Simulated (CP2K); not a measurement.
**Input and output of a self-consistent single point for ZnS (R3m, 2 atoms in the cell) (CP2K)**

Method of the run: PBE, GPW, DZVP-MOLOPT-SR-GTH basis, GTH-PBE potentials (GTH_POTENTIALS) in CP2K.

Input as run:

```
&GLOBAL
  PROJECT scf
  RUN_TYPE ENERGY_FORCE
  PRINT_LEVEL LOW
&END GLOBAL
&FORCE_EVAL
  METHOD Quickstep
  STRESS_TENSOR ANALYTICAL
  &DFT
    BASIS_SET_FILE_NAME BASIS_MOLOPT
    POTENTIAL_FILE_NAME GTH_POTENTIALS
    &QS
      METHOD GPW
      EPS_DEFAULT 1E-10
    &END QS
    &MGRID
      CUTOFF 600
      REL_CUTOFF 60
      NGRIDS 5
    &END MGRID
    &SCF
      SCF_GUESS ATOMIC
      EPS_SCF 1E-6
      MAX_SCF 100
      ADDED_MOS 4
      &DIAGONALIZATION
        ALGORITHM STANDARD
      &END DIAGONALIZATION
      &MIXING
        METHOD BROYDEN_MIXING
        ALPHA 0.3
        NBUFFER 8
      &END MIXING
      &SMEAR ON
        METHOD FERMI_DIRAC
        ELECTRONIC_TEMPERATURE [K] 232.09
      &END SMEAR
    &END SCF
    &KPOINTS
      SCHEME MONKHORST-PACK 4 4 4
      GAMMA_CENTERED T
    &END KPOINTS
    &XC
      &XC_FUNCTIONAL PBE
      &END XC_FUNCTIONAL
    &END XC
    &PRINT
      &MO
        EIGENVALUES T
        OCCUPATION_NUMBERS T
        NDIGITS 8
        FILENAME mo
        &EACH
          QS_SCF 0
        &END EACH
        ADD_LAST NUMERIC
      &END MO
      &MULLIKEN OFF
      &END MULLIKEN
    &END PRINT
  &END DFT
  &SUBSYS
    &CELL
      A 3.84457500 0.00000000 0.00000000
      B 1.92228700 3.32950000 0.00000000
      C 1.92228700 1.10983300 3.13908200
      PERIODIC XYZ
    &END CELL
    &COORD
      Zn       0.04082169     0.02356842     0.01666539
      S        1.92228725     1.10983325     0.78477050
    &END COORD
    &KIND Zn
      BASIS_SET DZVP-MOLOPT-SR-GTH
      POTENTIAL GTH-PBE-q12
    &END KIND
    &KIND S
      BASIS_SET DZVP-MOLOPT-SR-GTH
      POTENTIAL GTH-PBE-q6
    &END KIND
  &END SUBSYS
  &PRINT
    &FORCES ON
    &END FORCES
    &STRESS_TENSOR ON
    &END STRESS_TENSOR
  &END PRINT
&END FORCE_EVAL
```

Output (repeated stretches shortened):

```
 GLOBAL| Method name                                                        CP2K
 GLOBAL| Project name                                                        scf
 GLOBAL| Run type                                                   ENERGY_FORCE

 TOTAL NUMBERS AND MAXIMUM NUMBERS

  Total number of            - Atomic kinds:                                   2
                             - Atoms:                                          2
                             - Shell sets:                                     2
                             - Shells:                                        12
                             - Primitive Cartesian functions:                 10
                             - Cartesian basis functions:                     44
                             - Spherical basis functions:                     38

  Maximum angular momentum of- Orbital basis functions:                        3
                             - Local part of the GTH pseudopotential:          0
                             - Non-local part of the GTH pseudopotential:      4

 SCF PARAMETERS         Density guess:                                    ATOMIC
                        max_scf:                                             100
                        max_diis:                                              4
                        eps_scf:                                        1.00E-06
                        eps_diis:                                       1.00E-01
                        eps_eigval:                                     1.00E-05
                        level_shift [a.u.]:                             0.000000
                        added MOs                                         4    0
                        Mixing method:                            BROYDEN_MIXING
                                                charge density mixing in g-space
                        Smear method:                                FERMI_DIRAC
                        Electronic temperature [K]:                        232.1
                        Electronic temperature [a.u.]:                  7.35E-04
                        Accuracy threshold:                             1.00E-10
                        No outer SCF

 Extrapolation method: initial_guess

 Number of electrons:                                                         18
 Number of occupied orbitals:                                                  9
 Number of molecular orbitals:                                                13

 Number of orbital functions:                                                 38
 Number of independent orbital functions:                                     38

 SCF WAVEFUNCTION OPTIMIZATION

  Step     Update method      Time    Convergence         Total energy    Change
     1 NoMix/Diag. 0.30E+00      -     1.63680202       -70.8678761054 -7.09E+01
     2 Broy./Diag. 0.30E+00      -     0.07312040       -70.7089903921  1.59E-01
     3 Broy./Diag. 0.30E+00      -     0.05022829       -70.7395978232 -3.06E-02
     4 Broy./Diag. 0.30E+00      -     0.00630326       -70.7978257634 -5.82E-02
     5 Broy./Diag. 0.30E+00      -     0.00434964       -70.8119639895 -1.41E-02
     6 Broy./Diag. 0.30E+00      -     0.00075936       -70.8018265493  1.01E-02
     7 Broy./Diag. 0.30E+00      -     0.00013105       -70.7967996332  5.03E-03
     8 Broy./Diag. 0.30E+00      -     0.00010314       -70.7967527981  4.68E-05
     9 Broy./Diag. 0.30E+00      -     0.00000304       -70.7970456341 -2.93E-04
    10 Broy./Diag. 0.30E+00      -     0.00000200       -70.7970535333 -7.90E-06
    11 Broy./Diag. 0.30E+00      -     0.00000038       -70.7970489284  4.60E-06

  *** SCF run converged in    11 steps ***

  Electronic density on regular grids:        -17.9999999766        0.0000000234
  Core density on regular grids:               17.9999999981       -0.0000000019
  Total charge density on r-space grids:        0.0000000215
  Total charge density g-space grids:           0.0000000215

  Overlap energy of the core charge distribution:               0.00000000129000
  Self energy of the core charge distribution:               -103.82984772853666
  Core Hamiltonian energy:                                     30.89736247852008
  Hartree energy:                                              13.42557139235050
  Exchange-correlation energy:                                -11.29013507198066
  Electronic entropic energy:                                  -0.00000000000000
  Fermi energy:                                                 0.15681092625608

  Total energy:                                               -70.79704892835674
  Total energy (extrapolated to T->0):                        -70.79704892835674

 ENERGY| Total FORCE_EVAL ( QS ) energy [hartree]            -70.797049439146363

 FORCES| Atomic forces [hartree/bohr]
 FORCES|   Atom     x               y               z               |f|
 FORCES|      1 -5.22974050E-03 -3.01948202E-03 -2.13507934E-03   6.40515583E-03
 FORCES|      2  5.09538586E-03  2.94191170E-03  2.08023089E-03   6.24060591E-03
 FORCES| Sum    -1.34354640E-04 -7.75703133E-05 -5.48484539E-05
 FORCES| Total atomic force                                       1.64549919E-04

 STRESS| Analytical stress tensor [bar]
 STRESS|                        x                   y                   z
 STRESS|      x        1.59693362171E+04   8.06733916502E+03   5.70461430922E+03
 STRESS|      y        8.06733916502E+03   6.65204434441E+03   3.29271331394E+03
 STRESS|      z        5.70461430922E+03   3.29271331394E+03   4.32409907148E+03
 STRESS| 1/3 Trace                                             8.98182654433E+03
```

The run converged in 11 iterations.

The starting cell has typed, rounded lattice constants, without a prior relaxation at this level. Its lattice was rescaled by up to half a per cent. One atom was moved a little off its site on purpose. Values carry the incompleteness of an atom-centred basis.
